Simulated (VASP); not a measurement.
**CsI: shear stress against shear**

CsI (CsCl type, Pm-3m, 50.884 Å³/atom and stress up to 0.01 GPa in the relaxed cell, cube axes along x, y and z) under an engineering shear γ in the xy plane. PBE in VASP (plane waves, PAW), 480 eV, 8×8×8 Γ-centred mesh, Gaussian smearing 0.05 eV; ions are relaxed, or left where forces stay under 0.02 eV/Å, within the symmetry of each cell. Against the start cell, which lies near the measured one, the relaxed cell differs by 6.6 % in volume; the values below rest on it. Stress is positive for a compressed cell.

Here s stands for strain and y for shear stress.

```
strain (%)  shear stress (GPa)
----------  ------------------
0.00                      0.00
0.50                     -0.02
1.00                     -0.04
1.50                     -0.06
3.00                         ?
```

Q: Fit y against s with a straight line, and predict the withheld value at s = 3.00.

A: Means: s 0.75000, y -0.030. About the means, the sum of products is -0.050000 and the sum of squares of s is 1.2500; the slope is their ratio. Least squares gives y = 0.000 - 0.0400·s. Residuals (row less fit): 0.000, 0.000, 0.000, 0.000; standard error 0.000 (degrees of freedom: 2). The slope gives the elastic constant C44 ≈ 4 GPa, good to one figure only: the stresses are rounded to 0.01 GPa (more closely, y is -0.041 GPa at s = 1.00), and the zero standard error does not include that rounding. At the withheld row, y = 0.000 - 0.0400 × 3.0 = -0.120 GPa. The calculation gives -0.12 GPa, which the fit meets to the printed digits. The row lies outside the fitted rows, so this is an extrapolation. The scatter of the fitted rows lies at the last printed digit.

Spin-orbit coupling is left out, which can shift these values for the heavy elements here. Rows are the converged runs of the series near zero and its far end, less any whose ions stayed unrelaxed beside relaxed ones; series whose fitted rows scatter by over a few per cent of the range, as at a crossing or softening among them, aren't shown in this form. Most that stay on the fit to the last digits aren't either.
